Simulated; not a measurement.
# Zinc-blende PbS (model structure): properties by level of theory

```tsv
level (code)	lattice constant a (Å)	formation enthalpy (eV/atom)
LDA	6.476	-0.250
PBEsol	6.546	-0.281
PBE-D4	6.579	-0.340
```

Caveats: a distance lies near a switch of the dispersion term, which can move the cell (PBE-D4). The program's density-functional and Hartree–Fock values are scalar-relativistic unless marked +SOC, with PAW data made under PBE.

A model structure was made by putting elements into a prototype or built by hand; it is no filed structure, need not be a known phase, and can be a saddle point held by its symmetry.

The program is an electronic-structure code.
